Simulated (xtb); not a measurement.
xtb 6.7.1, GFN2-xTB: Mo(NMe)(NtBu)(NMe2)2 (C[N]=[Mo](=[N]C(C)(C)C)([N](C)C)[N](C)C), 38 atoms. The geometry is a generated start, not checked to be a minimum at this level.

```json
{
  "run_flags": "--grad",
  "method": "GFN2-xTB",
  "--acc": "1 (default)",
  "--etemp (K)": "300 (default)",
  "basis_functions": "86",
  "valence_electrons": "86"
}
```

Charge 0 and multiplicity 1 are set for this test and not shown to be the ground state.

One run each on 1 thread. Values of broydamp tried: 0.02, 0.05, 0.1, 0.2, 0.4 (default), 0.6, 0.8, 1.

**Question.** Which value of broydamp needs the fewest SCC iterations, and what happens away from it?

**Answer.** Fewest SCC iterations, within one of each other: 0.2 with 15, 0.4 (default) with 16. The count rises to 24 at 0.02. All converge to one solution.

```tsv
broydamp	SCC iterations	end
0.02	24	same solution
0.05	21	same solution
0.1	17	same solution
0.2	15	same solution
0.4 (default)	16	same solution
0.6	17	same solution
0.8	18	same solution
1	19	same solution
```
